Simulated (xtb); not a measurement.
xtb 6.7.1, GFN2-xTB: Sb(F)(NMe2)2 (C[N](C)[Sb]([F])[N](C)C), 20 atoms. The geometry is a generated start, not checked to be a minimum at this level.

* **run flags**: --grad
* **method**: GFN2-xTB
* **--acc**: 1 (default)
* **--etemp (K)**: 300 (default)
* **basis functions**: 50
* **valence electrons**: 50

```xyz
20

Sb     0.5428     0.2997     1.2013
F      2.0097     1.1140    -0.0160
N      0.4569    -1.4967     0.2186
C      0.9481    -2.5939     1.0338
C      0.9889    -1.5959    -1.1219
H      0.5913    -3.5322     0.6070
H      2.0422    -2.6324     1.0782
H      0.5566    -2.5048     2.0470
H      2.0843    -1.5372    -1.1404
H      0.6845    -2.5507    -1.5533
H      0.5880    -0.7956    -1.7348
N     -1.0235     1.1924     0.2286
C     -0.8450     1.6540    -1.1288
C     -1.6625     2.2188     1.0296
H     -1.8228     1.8843    -1.5545
H     -0.2199     2.5539    -1.1825
H     -0.3845     0.8726    -1.7240
H     -1.1022     3.1621     1.0392
H     -2.6530     2.4182     0.6174
H     -1.7798     1.8694     2.0554
```

One run each on 1 thread. Values of broydamp tried: 0.02, 0.05, 0.1, 0.2, 0.4 (default), 0.6, 0.8, 1.

Task: Which value of broydamp needs the fewest SCC iterations, and what happens away from it?

Result: Fewest SCC iterations, within one of each other: 0.2 with 14, 0.4 (default) with 13, 0.6 with 13. The count rises to 21 at 0.02. All converge to one solution.

```tsv
broydamp	SCC iterations	end
0.02	21	same solution
0.05	19	same solution
0.1	17	same solution
0.2	14	same solution
0.4 (default)	13	same solution
0.6	13	same solution
0.8	15	same solution
1	16	same solution
```
